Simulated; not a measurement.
Input:

```yaml
crystal:
  lattice:
    - [0.00000, 3.01242, 3.04101]
    - [3.04101, 0.00000, 3.04101]
    - [3.04101, 3.01242, 0.00000]
  atoms:
    - { symbol: Se, position: [0.75000, 0.75000, 0.75000] }
    - { symbol: Cd, position: [0.00000, 0.00000, 0.00000] }
```

No spin polarisation.

Computed with PBEsol (PAW, spin-orbit coupling left out), earlier PAW set. k-mesh 9×9×9 (Γ-centred); smearing 0.05 eV (Fermi–Dirac).

Task: What valence-band top at Γ (three highest levels, from the VBM) does the calculation give?

Result: 0.00, -0.03, -0.03 eV.

Task: Estimate the stress (xx, yy, zz, yz, xz, xy; compression positive).

Result: (0.44, 0.60, 0.44, 0.00, 0.00, 0.00) GPa.

The levels and masses belong to the bands next to the band gap. The cells carry an imposed strain or load. No phonon test of stability was made. The cell was made from CdSe in the zinc blende structure (space group F-43m, No. 216) by this change: uniaxial strain ε_yy = −0.94 %.
